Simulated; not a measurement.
A calculation on MoGe₂ (I4/mmm, No. 139, 3 atoms in the cell; start mp-10201) returned lattice constant a 3.336 Å, lattice parameter c 8.289 Å, equilibrium volume per atom 15.38 Å³/atom.

Which level of theory produced these numbers?
A. LDA
B. PBE
C. r²SCAN-D4
D. r²SCAN+rVV10

B, PBE

The others give: r²SCAN+rVV10 3.309 Å, 8.173 Å, 14.92 Å³/atom; LDA 3.276 Å, 8.131 Å, 14.54 Å³/atom; r²SCAN-D4 3.309 Å, 8.170 Å, 14.91 Å³/atom.

Unless a cell is named, each level is at its own relaxed cell (LDA 14.54, PBE 15.38, r²SCAN-D4 14.91, r²SCAN+rVV10 14.92 Å³/atom).

Caveats: the relaxation could not lower the start's symmetry, so the cell can be a saddle point above a distorted one (r²SCAN+rVV10, LDA, r²SCAN-D4, PBE). The program's density-functional and Hartree–Fock values are scalar-relativistic unless marked +SOC, with PAW data made under PBE.

A start named mp-… is a Materials Project structure, which need not be a measured phase.
